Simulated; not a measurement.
Reference: GeTe (R3m), PBEsol with spin-orbit coupling, rigid bands (plane waves, PAW); axes and stresses refer to this cell.

```
GeTe
1.0
    2.08112     1.20154     3.49734
   -2.08112     1.20154     3.49734
    0.00000    -2.40307     3.49734
Ge Te
1 1
Direct
  0.99813   0.99813   0.99813
  0.52288   0.52288   0.52288
```

* **Seebeck coefficient, p-type 1e19 cm⁻³**: 250 μV/K
* **electron mass along z**: 0.104 mₑ
* **band gap**: 0.28 eV

Q: Change: functional PBE, cell relaxed with it. What happens to Seebeck coefficient, p-type 1e19 cm⁻³, electron mass along z, band gap?

A: Seebeck coefficient, p-type 1e19 cm⁻³ goes up to 278 μV/K; electron mass along z goes up to 0.117 mₑ; band gap rises to 0.42 eV.

Masses are for dilute carriers at 300 K, harmonic means over directions unless an axis is named. Seebeck coefficients are for the stated density at 300 K, with one relaxation time for all states and whether or not that doping can be reached.
